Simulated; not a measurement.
Data:

```yaml
crystal:
  lattice:
    - [3.04757, 0.00000, 0.00000]
    - [1.52378, 6.14023, 0.00000]
    - [0.00000, 1.38413, 5.65035]
  atoms:
    - { symbol: Ga, position: [0.34116, 0.31768, 0.68527] }
    - { symbol: Ga, position: [0.65884, 0.68232, 0.31473] }
    - { symbol: Ga, position: [0.90953, 0.18094, 0.20521] }
    - { symbol: Ga, position: [0.09047, 0.81906, 0.79479] }
    - { symbol: O, position: [0.50353, 0.99294, 0.74334] }
    - { symbol: O, position: [0.49647, 0.00706, 0.25666] }
    - { symbol: O, position: [0.82663, 0.34674, 0.43677] }
    - { symbol: O, position: [0.17337, 0.65326, 0.56323] }
    - { symbol: O, position: [0.16450, 0.67100, 0.10915] }
    - { symbol: O, position: [0.83550, 0.32900, 0.89085] }
```

Space group of this cell: C2/m. The cell is taken as given; by r2SCAN its mean pressure is -1.5 GPa.

All values below come from r2SCAN (plane waves, PAW).

The current runs along the normal of the first two printed vectors; no spin-orbit coupling. Scaled by the factor s: all lengths (ions clamped). Meshes 10×10×6 and 10×6 across the current in all rows.

| s | mean pressure (GPa) | slowest mid-gap decay constant κ (1/Å) |
|---|---|---|
| 0.98 | 12.8 | 0.257 |
| 1.00 | -1.5 | 0.228 |
| 1.02 | -12.2 | ? |

Question: Take the slope of the slowest mid-gap decay constant κ against ln s from the two given rows, extrapolate to s = 1.02, and say what the run there gives.

Answer: Slope = (0.257 − 0.228) / ln 0.98 = -1.44 1/Å. The line gives 0.228 + (-1.44) × ln 1.02 = 0.200 1/Å. The run gives 0.198 1/Å, 0.002 1/Å under the line, 6 % of the predicted step.
